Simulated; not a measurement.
Structure of amorphous Te16Zn4O36 (periodic cell): The frame is taken from the quench, at a set temperature of 300 K (mean kinetic temperature of the stretch 333 K), run with the CHGNet potential and a short-range wall. O atoms were pushed apart under 1.9 Å during the dynamics, to hinder bonds among them. The volume is set by the preparation, not predicted. It is a model cell: composition and starting density were chosen by hand, and all elements were melted together. The stretch lasted under a few ps.

```yaml
crystal:
  lattice:
    - [9.67316, 0.00000, 0.00000]
    - [0.00000, 9.67316, 0.00000]
    - [0.00000, 0.00000, 9.67316]
  atoms:
    - { symbol: Te, position: [0.56310, 0.06132, 0.33169] }
    - { symbol: Te, position: [0.71742, 0.68502, 0.85617] }
    - { symbol: Te, position: [0.96507, 0.53353, 0.09771] }
    - { symbol: Te, position: [0.87477, 0.27944, 0.60408] }
    - { symbol: Te, position: [0.51918, 0.56243, 0.32480] }
    - { symbol: Te, position: [0.18775, 0.48275, 0.82276] }
    - { symbol: Te, position: [0.88710, 0.91090, 0.50431] }
    - { symbol: Te, position: [0.22585, 0.69825, 0.51136] }
    - { symbol: Te, position: [0.86772, 0.09672, 0.96408] }
    - { symbol: Te, position: [0.56818, 0.40897, 0.75267] }
    - { symbol: Te, position: [0.87179, 0.55712, 0.43633] }
    - { symbol: Te, position: [0.22210, 0.10960, 0.73548] }
    - { symbol: Te, position: [0.57458, 0.03461, 0.72293] }
    - { symbol: Te, position: [0.38237, 0.77155, 0.10134] }
    - { symbol: Te, position: [0.22905, 0.12125, 0.13362] }
    - { symbol: Te, position: [0.30312, 0.28105, 0.44908] }
    - { symbol: Zn, position: [0.86847, 0.18792, 0.26376] }
    - { symbol: Zn, position: [0.38989, 0.72075, 0.76685] }
    - { symbol: Zn, position: [0.02268, 0.81199, 0.82755] }
    - { symbol: Zn, position: [0.98671, 0.87758, 0.19511] }
    - { symbol: O, position: [0.91410, 0.34085, 0.41293] }
    - { symbol: O, position: [0.73886, 0.53418, 0.28060] }
    - { symbol: O, position: [0.39166, 0.10666, 0.42092] }
    - { symbol: O, position: [0.93933, 0.72893, 0.04290] }
    - { symbol: O, position: [0.03757, 0.88102, 0.62685] }
    - { symbol: O, position: [0.72567, 0.91814, 0.79112] }
    - { symbol: O, position: [0.58189, 0.62188, 0.70518] }
    - { symbol: O, position: [0.18674, 0.68653, 0.81032] }
    - { symbol: O, position: [0.52709, 0.79657, 0.23154] }
    - { symbol: O, position: [0.71395, 0.47272, 0.88124] }
    - { symbol: O, position: [0.66311, 0.22326, 0.27882] }
    - { symbol: O, position: [0.39274, 0.19827, 0.68803] }
    - { symbol: O, position: [0.95499, 0.05095, 0.38923] }
    - { symbol: O, position: [0.95810, 0.44099, 0.65508] }
    - { symbol: O, position: [0.42620, 0.38116, 0.31690] }
    - { symbol: O, position: [0.18900, 0.93467, 0.21465] }
    - { symbol: O, position: [0.38297, 0.49749, 0.86743] }
    - { symbol: O, position: [0.28673, 0.53115, 0.60489] }
    - { symbol: O, position: [0.82862, 0.00258, 0.13196] }
    - { symbol: O, position: [0.42268, 0.10044, 0.15712] }
    - { symbol: O, position: [0.93032, 0.76974, 0.36141] }
    - { symbol: O, position: [0.02609, 0.54204, 0.28907] }
    - { symbol: O, position: [0.45414, 0.81232, 0.92937] }
    - { symbol: O, position: [0.45914, 0.58179, 0.13175] }
    - { symbol: O, position: [0.16451, 0.24764, 0.86845] }
    - { symbol: O, position: [0.10884, 0.18170, 0.59473] }
    - { symbol: O, position: [0.32853, 0.65887, 0.34844] }
    - { symbol: O, position: [0.18321, 0.23591, 0.29540] }
    - { symbol: O, position: [0.93752, 0.24189, 0.06794] }
    - { symbol: O, position: [0.68794, 0.38685, 0.59509] }
    - { symbol: O, position: [0.86800, 0.68875, 0.74666] }
    - { symbol: O, position: [0.65975, 0.19719, 0.78708] }
    - { symbol: O, position: [0.35446, 0.82164, 0.59232] }
    - { symbol: O, position: [0.66362, 0.04275, 0.54078] }
    - { symbol: O, position: [0.03568, 0.99029, 0.92327] }
    - { symbol: O, position: [0.15128, 0.50056, 0.03381] }
```

Level of theory: PBE, scalar-relativistic without spin-orbit coupling (plane waves to 420 eV, PAW). Sampling: the zone centre alone; Fermi-Dirac width 0.02 eV; no spin polarisation.

Question: What static pressure (without the ions' kinetic part) does the frame have on this sampling and cutoff?

Answer: 2.94 GPa

Question: Give the forces on the atoms.

Answer: 
| atom | Fx | Fy | Fz |
|---|---|---|---|
| Te1 | 1.06 | 0.22 | -1.82 |
| Te2 | -1.70 | 0.37 | 0.48 |
| Te3 | -0.47 | 0.18 | -0.49 |
| Te4 | 0.13 | -0.09 | -0.30 |
| Te5 | -0.87 | 1.38 | -0.92 |
| Te6 | 1.18 | 0.22 | 0.02 |
| Te7 | 0.23 | -0.83 | 1.04 |
| Te8 | 0.09 | -0.19 | 0.29 |
| Te9 | 0.28 | -1.19 | -0.75 |
| Te10 | -0.27 | 0.48 | 1.05 |
| Te11 | 0.08 | -0.73 | -2.52 |
| Te12 | -1.16 | 0.05 | 1.74 |
| Te13 | 0.45 | -1.25 | -0.26 |
| Te14 | -0.35 | -1.52 | 2.22 |
| Te15 | -0.06 | -1.44 | 0.92 |
| Te16 | -0.41 | 1.38 | -0.21 |
| Zn17 | -0.39 | 0.34 | -0.22 |
| Zn18 | 0.14 | -0.58 | -0.27 |
| Zn19 | -0.08 | -0.49 | -0.16 |
| Zn20 | 0.20 | 0.04 | -0.70 |
| O21 | -0.74 | -0.22 | 0.45 |
| O22 | 0.76 | 0.25 | 0.52 |
| O23 | -0.11 | -0.21 | 1.06 |
| O24 | 0.69 | -0.97 | 0.67 |
| O25 | 0.17 | 0.54 | -0.57 |
| O26 | -0.65 | 0.26 | -0.01 |
| O27 | 0.19 | 0.92 | 0.50 |
| O28 | -0.51 | 0.69 | 0.23 |
| O29 | 0.61 | 1.58 | 0.12 |
| O30 | -0.40 | -0.62 | -0.06 |
| O31 | -0.34 | -1.16 | 0.69 |
| O32 | -0.13 | 0.51 | -0.53 |
| O33 | -0.05 | -0.08 | -0.07 |
| O34 | 0.43 | 0.33 | 0.37 |
| O35 | -0.02 | -0.39 | 0.36 |
| O36 | -0.57 | 1.59 | -0.86 |
| O37 | -1.33 | 0.32 | 0.16 |
| O38 | 0.03 | -0.05 | -0.59 |
| O39 | 0.08 | -0.44 | 0.15 |
| O40 | 0.26 | -0.17 | -0.63 |
| O41 | -0.29 | 0.31 | 0.54 |
| O42 | 0.02 | 0.13 | 0.39 |
| O43 | 1.24 | 0.82 | -0.77 |
| O44 | 0.52 | -1.79 | -0.26 |
| O45 | 0.83 | -1.02 | -0.49 |
| O46 | 0.34 | 0.35 | -0.58 |
| O47 | -0.79 | -0.10 | 0.20 |
| O48 | -0.42 | 0.07 | -0.34 |
| O49 | 0.71 | 1.06 | 1.56 |
| O50 | 1.56 | -0.13 | -1.92 |
| O51 | 1.53 | -0.10 | -0.69 |
| O52 | 0.16 | 0.32 | 0.54 |
| O53 | 0.04 | -0.13 | 0.12 |
| O54 | -1.12 | 0.75 | 0.06 |
| O55 | -0.33 | 0.20 | 0.20 |
| O56 | -0.48 | 0.28 | 0.36 |
(forces in eV/Å)
